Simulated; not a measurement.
Base system: IrO2 in the rutile structure (space group P4_2/mnm, No. 136; a = 4.488 Å, c = 3.161 Å). Axes: x, y, z lie along a, b, c of the conventional cell.

Level of theory: r2SCAN/PAW, no spin-orbit coupling.

For the base:

| Item | Value |
|---|---|
| Volume per atom | 10.61 Å³ |
| Pressure | 0.0 GPa |

The change: biaxial strain +1.27 %, plane normal [001], relaxed out of plane (Cartesian); in-plane vectors clamped, the third vector and the atoms free.

Problem. How does this affect the volume per atom and pressure?

Solution. The volume per atom goes up by 0.183 Å³, from 10.61 Å³ to 10.80 Å³; the pressure (mean of the normal stresses, compression positive) goes from zero to -3.9 GPa.

Stability against distortions was not tested. No Hubbard U is applied, and correlation can decide whether such a compound is a metal. All final runs are without spin polarisation.
